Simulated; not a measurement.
Start from BAs in the zinc blende structure (space group F-43m, No. 216; a = 4.7679 Å). Axes: x, y, z lie along the cube axes.

Level of theory: PBEsol, no SOC.

Strains are applied to the cell and any free atomic positions relax; under biaxial strain the out-of-plane vector relaxes too.

One change was made to it. Results:

| quantity | base | after |
|---|---|---|
| smallest direct gap | 3.25 eV | 2.87 eV |
| energy relative to the base (free energy F) | 0 meV/atom | +26 meV/atom |

### Question
Which of these changes matches the shifts?
A. isotropic strain +1.45 %
B. biaxial strain +2.29 %, plane normal [111], relaxed out of plane
C. biaxial strain +2.99 %, plane normal [111], relaxed out of plane
D. tensor shear ε_xy = −3.58 %
E. uniaxial strain ε_yy = +0.87 %

### Answer
C, biaxial strain +2.99 %, plane normal [111], relaxed out of plane. For comparison, the energy relative to the base in the other runs: tensor shear ε_xy = −3.58 % gives +33 meV/atom; biaxial strain +2.29 %, plane normal [111], relaxed out of plane gives +16 meV/atom; isotropic strain +1.45 % gives +11 meV/atom; uniaxial strain ε_yy = +0.87 % gives +0.9 meV/atom.

No phonon test of stability was made.
